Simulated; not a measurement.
**How far PBE and r2SCAN part for ZnInGaO4, isotropic strain +2.22 %**

Take ZnInGaO4 (an ordered model with Ga and Zn in separate layers, where the real crystal mixes them on one kind of site; space group R3m, No. 160; a = 3.3560 Å, c = 26.1140 Å (hexagonal axes)) as the base.

(Cell as relaxed with PBE.)

Levels (PAW, earlier PAW set): PBE (420 eV, scalar-relativistic without spin-orbit coupling); r2SCAN (500 eV, without spin-orbit coupling).

Each level relaxes its own structure.

```json
[
 {"base": "volume per atom", "PBE": "12.13 Å³", "r2SCAN": "11.65 Å³"},
 {"base": "lattice parameter a", "PBE": "3.356 Å", "r2SCAN": "3.311 Å"},
 {"base": "band gap", "PBE": "1.11 eV", "r2SCAN": "1.77 eV"}
]
```

Now apply this change: an isotropic linear strain of +2.22 %; the atoms relax in the strained cell.

| quantity | PBE | r2SCAN |
|---|---|---|
| valence-band top at Γ (three highest levels, from the VBM) | 0.00, 0.00, -0.36 eV | … |
| electron mass | 0.14 mₑ along c, 0.16 mₑ across (at Γ) | … |
| mean gap deformation potential ΔEg/Δln V | -3.7 eV | … |
| gap character | direct at Γ | … |

Question: Given the PBE results, estimate those of r2SCAN.

Answer: 
- valence-band top at Γ (three highest levels, from the VBM), r2SCAN: 0.00, 0.00, -0.46 eV
- electron mass, r2SCAN: 0.19 mₑ along c, 0.21 mₑ across (at Γ)
- mean gap deformation potential ΔEg/Δln V, r2SCAN: -3.8 eV
- gap character, r2SCAN: direct at Γ

The two agree on the gap character. Neither level is exact; r2SCAN is the comparison here, not a measurement.

Effective masses come from finite differences of ±0.01 Å⁻¹. Stability against distortions was not tested.
